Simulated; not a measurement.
Starting geometry of a relaxation of a model of amorphous Si64, as a machine-learned potential (CHGNet) and a short ab initio anneal left it, thermal displacements included (the thermostat lags, so the frame can be far hotter than the set 300 K). It is a model cell: composition and starting density were chosen by hand, and all elements were melted together.

```
CELL_PARAMETERS angstrom
     10.84036     0.00000     0.00000
      0.00000    10.84036     0.00000
      0.00000     0.00000    10.84036
ATOMIC_POSITIONS crystal
  Si 0.52046 0.33345 0.11835
  Si 0.01266 0.85347 0.41184
  Si 0.31161 0.11978 0.37010
  Si 0.27018 0.48413 0.45653
  Si 0.34987 0.98366 0.22393
  Si 0.16641 0.37067 0.30784
  Si 0.54699 0.90256 0.22247
  Si 0.53309 0.06782 0.77036
  Si 0.53404 0.72793 0.34972
  Si 0.20168 0.82645 0.26777
  Si 0.50604 0.36865 0.43118
  Si 0.93728 0.27754 0.87421
  Si 0.26214 0.81364 0.52180
  Si 0.11790 0.97093 0.60721
  Si 0.08251 0.17694 0.38373
  Si 0.43624 0.66804 0.05873
  Si 0.21804 0.71853 0.72562
  Si 0.59055 0.53035 0.12636
  Si 0.04533 0.72655 0.85385
  Si 0.64957 0.19013 0.47083
  Si 0.80933 0.51298 0.42424
  Si 0.34710 0.63340 0.26312
  Si 0.78784 0.83216 0.27106
  Si 0.18490 0.33225 0.08276
  Si 0.91252 0.67655 0.19204
  Si 0.81949 0.34526 0.54661
  Si 0.43187 0.75474 0.71216
  Si 0.00383 0.04847 0.10896
  Si 0.38967 0.51838 0.89508
  Si 0.70272 0.74592 0.82794
  Si 0.91401 0.03143 0.32125
  Si 0.11976 0.32943 0.79469
  Si 0.61622 0.53034 0.33933
  Si 0.21800 0.11800 0.09084
  Si 0.94238 0.06516 0.90315
  Si 0.86671 0.33170 0.08047
  Si 0.69953 0.08728 0.28568
  Si 0.44277 0.31911 0.92782
  Si 0.70740 0.06024 0.92722
  Si 0.37607 0.31119 0.28125
  Si 0.97764 0.90871 0.76999
  Si 0.15064 0.17846 0.61284
  Si 0.22888 0.59661 0.03946
  Si 0.26539 0.22160 0.92121
  Si 0.41174 0.92217 0.87685
  Si 0.87104 0.59529 0.84666
  Si 0.79526 0.84834 0.67419
  Si 0.63045 0.99292 0.59669
  Si 0.21529 0.01309 0.84297
  Si 0.96303 0.48331 0.25525
  Si 0.77304 0.39087 0.76240
  Si 0.37289 0.15747 0.58266
  Si 0.04808 0.38634 0.53819
  Si 0.22849 0.84333 0.95519
  Si 0.21213 0.49268 0.70112
  Si 0.48589 0.84739 0.51360
  Si 0.04223 0.82902 0.09025
  Si 0.40279 0.37844 0.62843
  Si 0.57122 0.58576 0.77386
  Si 0.84952 0.72433 0.49723
  Si 0.80007 0.55123 0.04508
  Si 0.60046 0.87700 0.99647
  Si 0.57857 0.27925 0.78282
  Si 0.67665 0.20595 0.09188
```

The numbers are results of PBE, scalar-relativistic without spin-orbit coupling (plane waves to 420 eV, PAW), not measurements. Sampling: one k-point at (1/4, 1/4, 1/4); Fermi-Dirac width 0.05 eV; no spin polarisation. The cell may change its shape at fixed volume.

Cut-offs for bonds: Si-Si 2.70 Å.

Problem. What does the relaxation do?

Solution. The energy falls by 218 meV/atom in 63 steps, and the largest force component goes from 2.28 to 0.006 eV/Å. The calculation finished and met its thresholds. Stress components of up to 2.4 GPa stay. Mean coordination at one set of cut-offs (metal atoms count anions alone where O, N, F or Cl are present): Si 3.75 to 4.06.

Problem. Which 12 atoms move most, and how (Å, apart from the cell's own change and a common shift)?

Solution. 
```tsv
atom	dx	dy	dz
Si16	1.46	0.42	0.45
Si40	-0.65	1.08	0.96
Si5	-0.09	1.49	0.02
Si24	0.27	0.77	1.11
Si7	1.11	-0.58	0.47
Si13	-0.06	0.07	-1.32
Si22	0.37	0.87	-0.92
Si4	-0.69	1.11	-0.05
Si53	-0.38	-1.17	-0.44
Si2	0.79	0.20	0.99
Si10	0.84	0.69	-0.60
Si17	-0.38	-0.90	-0.74
```
